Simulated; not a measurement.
# Point defects in SnS2

Take a 27-atom supercell of SnS₂ in the CdI2 type structure (space group P-3m1, No. 164; a = 3.6260 Å, c = 5.5735 Å; layered, stacked along the Cartesian z axis) at its relaxed geometry as the base.

One neutral defect a cell, atoms relaxed at fixed cell.

Method: PBEsol-D3(BJ) (plane waves to 420 eV, PAW, no spin-orbit coupling), earlier PAW set.

| case | gap of the supercell | pressure | largest displacement of a host atom from its site in the perfect cell | total moment of the cell |
|---|---|---|---|---|
| perfect supercell | 1.04 eV | 0.0 GPa | – | – |
| Ti on a Sn site | 0.47 eV | -0.9 GPa | (withheld) | 0.0 μB |
| P on a S site | zero | -0.1 GPa | 0.12 Å | 0.0 μB |
| Cd on a Sn site | zero | -0.3 GPa | (withheld) | 1.1 μB |

Problem. Complete the table.

Solution. 
- Ti on a Sn site, largest displacement of a host atom from its site in the perfect cell: 0.17 Å
- Cd on a Sn site, largest displacement of a host atom from its site in the perfect cell: 0.07 Å

Perfect SnS₂ is non-magnetic; other magnetic states of the cells with defects were not ruled out. The cell is small, so the values are those of an ordered compound at a high defect concentration; dilute-limit values will differ. The mesh was chosen for an insulator and is coarse for the two gapless cases (P on a S site and Cd on a Sn site). Seeded moments were not kept for Ti on a Sn site and P on a S site.

The program is a code for electronic structure.
